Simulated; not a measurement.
Consider the following.

```
CELL_PARAMETERS angstrom
      3.82221     0.00000     0.00000
     -1.91111     3.33011     0.00000
      0.00000     0.00000     6.30521
ATOMIC_POSITIONS crystal
  Zn 0.33336 0.66672 0.00051
  Zn 0.66664 0.33328 0.50051
  S  0.33409 0.66818 0.37449
  S  0.66591 0.33182 0.87449
```

No spin polarisation.

Level of theory: PBE, PAW, 420 eV (without spin-orbit coupling). Settings: 10×10×5 k-points, 0.05 eV Fermi–Dirac smearing.

What gap character does the calculation give?

Direct at Γ.

Estimate the stress (xx, yy, zz, yz, xz, xy; compression positive).

(0.69, 0.31, 0.24, 0.00, 0.00, 0.00) GPa.

Predict the band gap.

2.08 eV.

The cells carry an imposed strain or load. No phonon test of stability was made. The cell was made from ZnS in the wurtzite structure (space group P6_3mc, No. 186) by this change: uniaxial strain ε_xx = −0.60 %.
